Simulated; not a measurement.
Cell and atoms of amorphous Si30N40:

```xyz
70
Lattice="9.4768 0.0000 0.0000 0.0000 9.4768 0.0000 0.0000 0.0000 9.4768" Properties=species:S:1:pos:R:3 pbc="T T T"
Si     7.2429     9.0956     7.4667
Si     6.3313     7.1230     1.1748
Si     4.2574     2.3640     9.2282
Si     6.4547     2.3692     7.2618
Si     0.0207     9.3080     9.3772
Si     1.6101     7.1264     9.3419
Si     5.8747     7.6042     5.3168
Si     0.9926     5.5395     2.4633
Si     5.6452     9.2412     3.3711
Si     3.2448     3.6688     4.9266
Si     0.6454     8.4368     6.6523
Si     0.0221     2.8058     0.8764
Si     2.4290     0.7929     0.2155
Si     5.4340     3.0656     3.8864
Si     8.9165     4.1088     7.5973
Si     1.1725     1.0930     4.6908
Si     1.2272     8.4458     2.2256
Si     2.6395     7.9441     4.2417
Si     4.0826     5.4112     9.0104
Si     1.9637     1.8952     6.9839
Si     7.5441     5.3805     3.7063
Si     5.9212     6.7609     8.2504
Si     7.6334     0.2578     1.2467
Si     8.3487     5.6984     0.5950
Si     0.8233     5.8937     5.2855
Si     7.8875     0.2403     5.2291
Si     1.7412     4.9134     7.2504
Si     6.0027     4.7108     6.2204
Si     3.0344     3.2894     1.7865
Si     7.6962     2.1684     3.2921
N      7.3688     6.7910     9.1842
N      1.1358     0.5507     6.3554
N      7.2962     5.9754     2.0775
N      8.6986     4.1029     9.3723
N      1.0660     3.3127     7.5147
N      3.8815     3.6528     3.2832
N      0.4862     6.2652     0.9673
N      6.8912     8.6192     4.3666
N      5.1740     5.3651     7.5882
N      3.1294     1.4374     8.1897
N      6.4645     5.9534     5.0527
N      0.7087     8.1324     8.3148
N      1.2999     3.7407     1.9511
N      0.1285     5.5561     6.8654
N      4.9499     3.4619     5.5610
N      9.1357     8.8376     1.5681
N      1.5486     7.4647     5.5500
N      2.5146     5.9275     8.4503
N      1.8035     9.3810     3.5857
N      9.3305     5.5006     3.8755
N      5.8046     2.2441     8.7272
N      2.2350     8.5709     0.7674
N      2.3493     2.2657     5.2493
N      7.3897     3.7666     6.8136
N      3.4746     1.6824     1.2422
N      5.9211     7.9819     7.0700
N      4.4252     8.1990     4.3160
N      6.2072     8.8092     1.7469
N      8.4688     8.5395     6.3553
N      7.8244     0.1184     8.9934
N      3.8561     3.9683     0.3806
N      4.8959     6.7598     0.2514
N      7.0493     3.7217     3.6759
N      8.1125     1.9488     1.6648
N      2.3706     4.9873     5.5920
N      8.8785     1.3581     4.3334
N      0.7950     1.4027     0.1428
N      1.9974     6.9118     2.9357
N      6.9145     1.0035     6.4521
N      6.0067     1.4815     3.4971
```

Level of theory: PBE, scalar-relativistic without spin-orbit coupling (plane waves to 420 eV, PAW).

It comes from a melt-quench run on a machine-learned potential (CHGNet), relaxed afterwards by DFT. N atoms were pushed apart under 1.9 Å during the dynamics, to hinder bonds among them. The hot cell started wider than the set density and was brought back towards it in steps. It is the lowest in DFT energy of 2 quenches. It is a model cell: composition and starting density were chosen by hand, and all elements were melted together. No dispersion term was used. A short ab initio anneal came between quench and relaxation. Its density started from a set value of 2.74 and ended at 2.74 g/cm³. Cooling (nominally 150 K/ps over its main leg) ran many orders faster than in experiment, which tends to leave more defects and strain. A cell of this size samples the disorder only roughly. The volume was held where the preparation left it, at a PBE pressure of -1.6 GPa (tension). Stress components on the final sampling reach 3.8 GPa.

Neighbours within Si-Si 2.60 Å, Si-N 2.06 Å, N-N 1.70 Å count as bonded. Two cations that share two anions don't count as bonded, nor two that share one unless they lie closer than Si-Si 2.38 Å.

### Question
Give the coordination numbers, mean bond lengths and angles.

### Answer

```json
{
  "Mean coordination of Si by anions": "3.97 (1 with 3, 29 with 4)",
  "Mean coordination of N": "2.98 (1 with 2, 39 with 3)",
  "Mean Si-N bond": "1.762 Å (spread 0.048 Å, 119 counted)",
  "Bond angle at Si": "mean 109.2°, spread 11.8°",
  "Bond angle at N": "mean 115.7°, spread 19.4°"
}
```

### Question
Which atoms depart from the most common coordination of their element?

### Answer
Si4 has 3 (N51 1.61 Å, N69 1.65 Å, N54 1.74 Å); N51 has 2 (Si4 1.61 Å, Si3 1.63 Å).

### Question
List the pairs of like atoms that count as bonded by the rules above.

### Answer
There are none by these rules.

### Question
What Bader charges do the atoms carry, from a run on the zone centre alone?

### Answer
Means (range): Si +3.07 e (+2.98 to +3.17), N -2.30 e (-2.35 to -2.21).
| atom | charge (e) |
|---|---|
| Si1 | +3.11 |
| Si2 | +3.05 |
| Si3 | +3.08 |
| Si4 | +2.98 |
| Si5 | +3.08 |
| Si6 | +3.09 |
| Si7 | +3.05 |
| Si8 | +3.01 |
| Si9 | +3.05 |
| Si10 | +3.10 |
| Si11 | +3.17 |
| Si12 | +3.01 |
| Si13 | +3.08 |
| Si14 | +3.07 |
| Si15 | +3.06 |
| Si16 | +3.07 |
| Si17 | +3.05 |
| Si18 | +3.05 |
| Si19 | +3.12 |
| Si20 | +3.09 |
| Si21 | +3.09 |
| Si22 | +3.10 |
| Si23 | +3.06 |
| Si24 | +3.07 |
| Si25 | +3.07 |
| Si26 | +3.11 |
| Si27 | +3.04 |
| Si28 | +3.10 |
| Si29 | +3.07 |
| Si30 | +3.08 |
| N31 | -2.31 |
| N32 | -2.35 |
| N33 | -2.28 |
| N34 | -2.27 |
| N35 | -2.29 |
| N36 | -2.30 |
| N37 | -2.31 |
| N38 | -2.34 |
| N39 | -2.34 |
| N40 | -2.31 |
| N41 | -2.29 |
| N42 | -2.35 |
| N43 | -2.23 |
| N44 | -2.31 |
| N45 | -2.28 |
| N46 | -2.30 |
| N47 | -2.32 |
| N48 | -2.33 |
| N49 | -2.31 |
| N50 | -2.30 |
| N51 | -2.21 |
| N52 | -2.27 |
| N53 | -2.31 |
| N54 | -2.34 |
| N55 | -2.31 |
| N56 | -2.32 |
| N57 | -2.21 |
| N58 | -2.28 |
| N59 | -2.33 |
| N60 | -2.33 |
| N61 | -2.33 |
| N62 | -2.31 |
| N63 | -2.33 |
| N64 | -2.29 |
| N65 | -2.31 |
| N66 | -2.32 |
| N67 | -2.33 |
| N68 | -2.26 |
| N69 | -2.35 |
| N70 | -2.28 |
